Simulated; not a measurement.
Subject: the surface energy of the Pt(997) slab, the mean of its two faces. Reaction: 36 Pt (fcc) → cell A.

Cell A: a slab of Pt (fcc, Fm-3m) cut along (997), 36 atoms, oblique cell of 2.81 × 22.64 Å (57.3 Å²), symmetry P-1, 9.2 Å thick under 16 Å of vacuum, in-plane vectors held at the crystal's; a stepped surface, its atoms at many heights and not in flat planes; all atoms within 0.5 Å of the crystal's sites, so no reconstruction; spin state with PBE: run without spin, k-point mesh 14×2×1.
```
CELL_PARAMETERS angstrom
      2.80850     0.00000     0.00000
      9.82977    20.39794     0.00000
      0.00000     0.00000    25.57011
ATOMIC_POSITIONS crystal
  Pt 0.99983 0.58710 0.32730
  Pt 0.79979 0.35848 0.34871
  Pt 0.61088 0.12676 0.36538
  Pt 0.09980 0.70137 0.31931
  Pt 0.42075 0.89533 0.38134
  Pt 0.89771 0.47341 0.33911
  Pt 0.70447 0.24286 0.35702
  Pt 0.32970 0.77847 0.38761
  Pt 0.51733 0.01063 0.37340
  Pt 0.20331 0.52920 0.42581
  Pt 0.01863 0.29618 0.44479
  Pt 0.84085 0.06122 0.46112
  Pt 0.28197 0.64946 0.41347
  Pt 0.66896 0.82452 0.47602
  Pt 0.10956 0.41310 0.43685
  Pt 0.92963 0.17874 0.45286
  Pt 0.58016 0.70713 0.49224
  Pt 0.75338 0.94331 0.46917
  Pt 0.42109 0.46721 0.52398
  Pt 0.24920 0.23051 0.53888
  Pt 0.07142 0.99555 0.55521
  Pt 0.50988 0.58460 0.50776
  Pt 0.88674 0.76253 0.57419
  Pt 0.33667 0.34842 0.53083
  Pt 0.16042 0.11299 0.54714
  Pt 0.80808 0.64227 0.58653
  Pt 0.98049 0.87863 0.56315
  Pt 0.66929 0.39641 0.61866
  Pt 0.47917 0.16497 0.63462
  Pt 0.29026 0.93325 0.65129
  Pt 0.76035 0.51326 0.61239
  Pt 0.09022 0.70463 0.67270
  Pt 0.57271 0.28110 0.62660
  Pt 0.38557 0.04887 0.64298
  Pt 0.99025 0.59036 0.68069
  Pt 0.19234 0.81833 0.66089
```

Reference: Pt (fcc, Fm-3m), 1 atom in the cell, a perfect crystal on lattice vectors that match the other cells', k-point mesh 14×2×130 on the run's own vectors.

Plane-wave PAW calculations with the program, its PAW set soft_1, cutoff 420 eV. The structures are at rest with PBE, within the held lattices. Neutral cells; Fermi-Dirac smearing of at most 0.10 eV in the solids, energies taken to zero width. Larger cells are relaxed from a start prepared with the learned potential CHGNet, on a coarser mesh till forces fall under 0.03 eV/Å, which some starts already meet. A dispersion term (D3(BJ), or D4 for r2SCAN) was computed beside these levels and is taken off wherever the name lacks it. Nuclei at rest; no vibrational terms. No structure search was made; lower ones may exist. The runs are scalar-relativistic, without spin-orbit coupling. Values are for these cell sizes.

Problem. Predict the value from PBE.

Solution. 1.54 J/m², for 36 Pt (fcc) → cell A.
